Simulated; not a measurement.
Relaxation of the outer planes of the (111) surface of fcc Ni, ferromagnetic in its 1x1 cell, outermost plane spacing 2.03 Å in the ideal cut.

Level of theory: PBE (plane waves to 420 eV, PAW).

Set-up: 10 atoms, 18.3 Å thick at the start; mesh 17x17x1; 0.1 eV smearing; dipole correction on; all atoms relaxed; held to the start's symmetry, so lower structures may exist; spin-polarised, no spin-orbit, no U.

| plane | atoms | bulk spacing to the next (Å) | relaxed spacing (Å) | change (%) | rumpling (Å) |
|---|---|---|---|---|---|
| 1 | Ni | 2.032 | ___ | ___ | 0.00 |
| 2 | Ni | 2.032 | 2.031 | 0.0 | 0.00 |

### Question
Fill in the missing entries.

### Answer

- 1, relaxed spacing (Å): 2.005
- 1, change (%): -1.3
